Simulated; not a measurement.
## How the smallest direct gap on the k points sampled of ZnS (P6₃mc, No. 186, 12 atoms in the cell; start COD 9013162; 6H polytype of wurtzite) moves with the method

No measured value is used here.

Task: Put these levels in order of the smallest direct gap on the k points sampled that they give for ZnS (P6₃mc, No. 186, 12 atoms in the cell; start COD 9013162; 6H polytype of wurtzite), smallest first: PBE, PBE0, PBEsol, r²SCAN, r²SCAN0.

Result: PBEsol (2.02 eV), PBE (2.16 eV), r²SCAN (2.72 eV), PBE0 (4.05 eV), r²SCAN0 (4.40 eV)

Computed values are for a static lattice.  Values are at the measured cell. Cutoffs and k meshes differ between the levels. The program's density-functional and Hartree–Fock values are scalar-relativistic unless marked +SOC, with PAW data made under PBE.
